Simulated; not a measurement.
The parent structure is Ag in the fcc (Cu type) structure (space group Fm-3m, No. 225; relaxed with 0.1 eV smearing).

```
CELL_PARAMETERS angstrom
      0.00000     2.07416     2.07416
      2.07416     0.00000     2.07416
      2.07416     2.07416     0.00000
ATOMIC_POSITIONS crystal
  Ag 0.00000 0.00000 0.00000
```

Cartesian axes are those of the cell as printed.

Level of theory: PBE (PAW; 420 eV plane waves; spin-orbit coupling left out).

One thing is altered: uniaxial strain ε_zz = −4.96 %, all other strain components held at zero; the atoms relax in the strained cell.

### Question
Predict the stress tensor and what it implies for the stiffness.

### Answer
Stress of the strained cell less that of the base (GPa, compression positive):
```
    4.9     0.0     0.0
    0.0     4.9     0.0
    0.0     0.0     6.4
```

Then −Δσ_ii/ε with ε = -0.0496 gives secant stiffness values (nonlinear terms included at this strain): C33 ≈ 128 GPa, C13 ≈ 100 GPa and C23 ≈ 100 GPa.

As a check, the harmonic strain energy −½ V₀ Δσ:ε is 18 meV/atom; the computed energy rise is 17 meV/atom.

No phonon test of stability was made.
